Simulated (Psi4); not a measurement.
Psi4 1.11, HF/def2-svp, scf_type pk: B(F)2(OH)(HOMe) (CO.OB(F)F), 11 atoms. The geometry is a generated start, not checked to be a minimum at this level.

```yaml
task: energy
method: scf
basis: def2-svp
memory: 7 GB
e_convergence: 1e-08
d_convergence: 1e-07
guess: auto, which took SAD (default)
diis_max_vecs: 10 (default)
scf_initial_accelerator: adiis (default)
basis_functions: 109
```

```xyz
11

B      0.6550     0.5704     1.1483
F      1.2357     1.7353     0.8423
F      1.4730    -0.3711     1.6405
O     -0.6533     0.5658     1.4844
H     -0.9287    -0.2226     1.9480
C     -0.5656    -0.6388    -1.2064
O      0.6290    -0.0358    -0.7396
H     -1.4459    -0.0683    -0.9003
H     -0.6068    -1.6332    -0.7651
H     -0.5377    -0.7288    -2.2946
H      0.7453     0.8273    -1.1574
```
Charge 0, spin multiplicity 1.

The reference run uses exact four-centre integrals (scf_type = pk). Single runs; times are not shown.

Settings tried, all else as in the reference:
- scf_type = dfdirj+snlink
- scf_type = cd, cholesky_tolerance = 0.0001 (default)
- scf_type = cd, cholesky_tolerance = 0.01
- scf_type = dfdirj+cosx
- scf_type = mem_df
- scf_type = dfdirj+cosx, cosx_radial_points_final = 25, cosx_spherical_points_final = 50
- scf_type = dfdirj+link
- scf_type = cd, cholesky_tolerance = 0.001
- scf_type = dfdirj+cosx, cosx_radial_points_final = 75, cosx_spherical_points_final = 302
- scf_type = dfdirj+cosx, cosx_radial_points_final = 50, cosx_spherical_points_final = 194
- scf_type = cd, cholesky_tolerance = 1e-05
- scf_type = cd, cholesky_tolerance = 1e-06

Problem. Which settings reproduce the reference to 1.0 meV/atom in energy?

Solution. Within it: scf_type = cd, cholesky_tolerance = 1e-06; scf_type = dfdirj+cosx; scf_type = dfdirj+cosx, cosx_radial_points_final = 75, cosx_spherical_points_final = 302; scf_type = dfdirj+cosx, cosx_radial_points_final = 50, cosx_spherical_points_final = 194; scf_type = dfdirj+snlink; scf_type = dfdirj+link; scf_type = cd, cholesky_tolerance = 1e-05. At the edge (between 0.75 and 1.33 times the tolerance): scf_type = cd, cholesky_tolerance = 0.001; scf_type = mem_df; scf_type = cd, cholesky_tolerance = 0.0001 (default). Outside: scf_type = dfdirj+cosx, cosx_radial_points_final = 25, cosx_spherical_points_final = 50; scf_type = cd, cholesky_tolerance = 0.01.

```tsv
setting	energy against the reference
scf_type = cd, cholesky_tolerance = 1e-06	+0.018 meV/atom
scf_type = dfdirj+cosx	+0.090 meV/atom
scf_type = dfdirj+cosx, cosx_radial_points_final = 75, cosx_spherical_points_final = 302	−0.19 meV/atom
scf_type = dfdirj+cosx, cosx_radial_points_final = 50, cosx_spherical_points_final = 194	−0.21 meV/atom
scf_type = dfdirj+snlink	−0.31 meV/atom
scf_type = dfdirj+link	−0.32 meV/atom
scf_type = cd, cholesky_tolerance = 1e-05	−0.40 meV/atom
scf_type = cd, cholesky_tolerance = 0.001	+0.83 meV/atom
scf_type = mem_df	+0.84 meV/atom
scf_type = cd, cholesky_tolerance = 0.0001 (default)	−0.86 meV/atom
scf_type = dfdirj+cosx, cosx_radial_points_final = 25, cosx_spherical_points_final = 50	−2.8 meV/atom
scf_type = cd, cholesky_tolerance = 0.01	+140 meV/atom
```

Total energies are compared; such shifts often cancel in part in energy differences. The DFDIRJ builders fit J, which adds its shift to that of exchange. Psi4 runs the final COSX grid once, on the density of the start grid. Also tried and not ranked: scf_type = direct (same energy as a listed run). The tolerance is a choice made for this comparison.
